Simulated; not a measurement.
## Fermi-surface data of NbN under load (space group P-6m2)

```yaml
crystal:
  lattice:
    - [2.93430, 0.00000, 0.00000]
    - [-1.46715, 2.54118, 0.00000]
    - [0.00000, 0.00000, 2.86050]
  atoms:
    - { symbol: Nb, position: [0.66667, 0.33333, 0.50000] }
    - { symbol: N, position: [0.33333, 0.66667, 0.00000] }
```

Level of theory: PBEsol, rigid bands (plane waves, PAW, scalar-relativistic). Condition of this run: uniaxial stress zz = -1 GPa (compression positive) (the target of the relaxation). Cell: cell and atoms relaxed with PBEsol, then loaded as said.

```json
{
  "density of states at the Fermi level": "0.228 states/(eV·cell), both spins",
  "bare Sommerfeld coefficient": "0.27 mJ/(mol of atoms·K²)",
  "drude_plasma_energy": "1.79 (x), 1.79 (y), 1.44 (z) eV",
  "root-mean-square Fermi velocity": "3.2e5 m/s",
  "resistivity times τ": "153 (x), 153 (y), 240 (z) ×10⁻²² Ω·m·s"
}
```

A metal at this level (no band gap); rigid bands, thermally averaged at 300 K, both spins. Spin-orbit coupling is left out. τ is one relaxation time for all states.
